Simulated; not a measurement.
```yaml
crystal:
  lattice:
    - [2.94114, 0.00000, 0.00000]
    - [0.00000, 2.86941, 0.00000]
    - [0.00000, 0.00000, 3.64523]
  atoms:
    - { symbol: Cu, position: [0.00000, 0.00000, 0.00000] }
    - { symbol: Au, position: [0.50000, 0.50000, 0.50000] }
```

No spin polarisation.

Level of theory: Kohn–Sham DFT with the PBE functional, run with PAW and 420 eV plane waves, no spin-orbit coupling. Γ-centred 20×20×16 mesh, Fermi–Dirac width 0.1 eV.

Question: Estimate the space group.

Answer: Pmmm (No. 47).

Question: What stress (xx, yy, zz, yz, xz, xy; compression positive) does the calculation give?

Answer: (-3.6, -2.9, -3.2, 0.0, 0.0, 0.0) GPa.

The cells carry an imposed strain or load. No phonon test of stability was made. The final runs are not spin-polarised. The cell was made from CuAu (space group P4/mmm, No. 123) by this change: uniaxial strain ε_xx = +2.50 %.
